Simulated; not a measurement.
Start from NaCl in the rock salt structure (space group Fm-3m, No. 225).

```
CELL_PARAMETERS angstrom
      0.00000     2.84777     2.84777
      2.84777     0.00000     2.84777
      2.84777     2.84777     0.00000
ATOMIC_POSITIONS crystal
  Na 0.00000 0.00000 0.00000
  Cl 0.50000 0.50000 0.50000
```

Cartesian axes are those of the cell as printed.

Computed with PBE (PAW, without spin-orbit coupling).

The change: uniaxial strain ε_zz = −3.00 %, all other strain components held at zero, atoms relaxed at fixed cell.

### Question
Predict the stress tensor and what it implies for the stiffness.

### Answer
Stress of the strained cell less that of the base (GPa, compression positive):
```
   0.38    0.00    0.00
   0.00    0.38    0.00
   0.00    0.00    1.74
```

Then −Δσ_ii/ε with ε = -0.0300 gives secant stiffness values (nonlinear terms included at this strain): C33 ≈ 58 GPa, C13 ≈ 13 GPa and C23 ≈ 13 GPa.

Whether these cells are dynamically stable was not tested.
